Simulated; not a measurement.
MgSnO3 under a change: O → F

Base system: MgSnO₃ (space group R-3, No. 148; a = 5.279 Å, c = 14.107 Å (hexagonal axes); a cell from a computed database, its experimental status unchecked).

It is then changed as follows: every O is replaced by F, then cell and atoms are relaxed.

Method: PBEsol, PAW, cutoff 420 eV, spin-orbit coupling left out. k-mesh 8×8×8 (Γ-centred); smearing 0.05 eV (Fermi–Dirac).

| quantity | base | changed | shift |
|---|---|---|---|
| volume per atom | 11.35 Å³ | 14.41 Å³ | +3.065 Å³ |
| density | 5.59 g/cm³ | 4.61 g/cm³ | -0.98 g/cm³ |
| c/a ratio | 2.672 | 3.888 | +1.216 |
| space group | R-3 (No. 148) | R-3 (No. 148) | – |
| band gap | 2.74 eV | zero | – |

A case with no gap was solved on a k-mesh chosen for an insulator, which is coarse for it. Whether these cells are dynamically stable was not tested. As relaxed here, MgSnF3 is a hypothetical phase, not in the database extracts checked. The final runs are not spin-polarised. MgSnF3 changed shape or symmetry markedly on relaxing and may have left the parent's structure type. The zero or small gap of MgSnF3 can change with the level of theory.
